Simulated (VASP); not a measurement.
## La2O3: stress against strain

La2O3 (a-type, P-3m1, 16.605 Å³/atom and stress up to 0.18 GPa in the relaxed cell, c along z) under a strain ε along c (axis z), the other axes held. PBE in VASP (plane waves, PAW), 600 eV, 10×10×6 Γ-centred mesh, Gaussian smearing 0.05 eV; ions are relaxed, or left where forces stay under 0.02 eV/Å, within the symmetry of each cell. Stress is positive for a compressed cell.

Here s stands for strain and y for stress zz.

```
strain (%)  stress zz (GPa)
----------  ---------------
-3.00                     ?
-1.50                  1.83
-1.00                  1.16
-0.50                  0.50
0.00                  -0.18
0.50                  -0.80
1.00                  -1.43
1.50                  -2.05
```

Fit y of the 7 rows that show it with a straight line. Means: s 0, y -0.139. About the means, the sum of products is -9.0600 and the sum of squares of s is 7.0000; the slope is their ratio. Least squares gives y = -0.139 - 1.2943·s. Residuals (row less fit): 0.028, 0.005, -0.008, -0.041, -0.014, 0.003, 0.030; standard error 0.027 (degrees of freedom: 5). The slope gives the elastic constant C33 = 129 ± 1 GPa (± standard error of the fit, which holds the terms cut off).

Problem. Predict the withheld y at s = -3.00 from the fit, and compare with the calculation.

Solution. y = -0.139 - 1.2943 × (-3.0) = 3.744 GPa. The calculation gives 3.89 GPa, 0.146 GPa above the prediction (2.5 % of the range of y in the table). The row lies outside the fitted rows, so this is an extrapolation. From the scatter of the fitted rows alone, a prediction at this place has a standard error of 0.042 GPa, so the miss is 3.5 times that.

A polynomial of degree 2 through the 12 other runs of the series gives 3.90 there, so most of the miss is curvature that the fit leaves out. Rows are the converged runs of the series near zero and its far end, less any whose ions stayed unrelaxed beside relaxed ones; series whose fitted rows scatter by over a few per cent of the range, as at a crossing or softening among them, aren't shown in this form. Most that stay on the fit to the last digits aren't either.
